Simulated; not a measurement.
System: 1T (CdI2-type) CaI2. Method: PBE-D4 (PAW).

**Question.** Predict the interlayer binding energy and layer repeat distance.

**Answer.** 
* **interlayer binding energy**: 11.9 meV/Å²
* **layer repeat distance**: 6.909 Å

Spin–orbit coupling is not included.

Computed values are for the static lattice.

It cost roughly 2.1 core-minutes of CPU time.

The program is an electronic-structure code.
